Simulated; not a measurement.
# By hand: formation energy of WSi12 (P6/mmm) from the elements

Subject: the formation energy of WSi12 (P6/mmm) from the elements. Reaction: W (bcc) + 12 Si (diamond) → WSi12 (P6/mmm). The sign is products less reactants. The value is per atom of the solid.

WSi12 (P6/mmm), 13 atoms in the cell; this is a structure built by hand that this text hasn't matched to a measured one; spin state with PBE: run without spin. Conventional cell: a = b = 7.0966 Å, c = 5.1692 Å, α = β = 90.00°, γ = 120.00°.

The program with PAW potentials; structures come from PBE+D3(BJ) relaxations, nuclei static, no net charge. The program runs with its PAW set soft_1. Other levels take these structures. The lattices are those relaxed with PBE+D3(BJ), so at other levels the solids can be strained. Spin-orbit coupling is left out.

Total energies of the cells in eV, at zero smearing width. They compare only within one column; the weights balance every element.

| cell | atoms | weight | r2SCAN+D4 |
|---|---|---|---|
| WSi12 (P6/mmm) | 13 | +1 | -18062.88653 |
| W (bcc) | 1 | −1 | -10398.47606 |
| Si (diamond) | 2 | −6 | -1278.36985 |

r2SCAN+D4: (-18062.88653) − (-10398.47606) − 6 × (-1278.36985) = 5.809 eV; dividing by 13 atoms gives 0.45 eV/atom.

What follows from the r2SCAN+D4 value: A formula unit of WSi12 has 13 atoms, so it forms with 0.4468 × 13 = 5.808 eV, or 560.4 kJ/mol at 96.485 kJ/mol per eV.
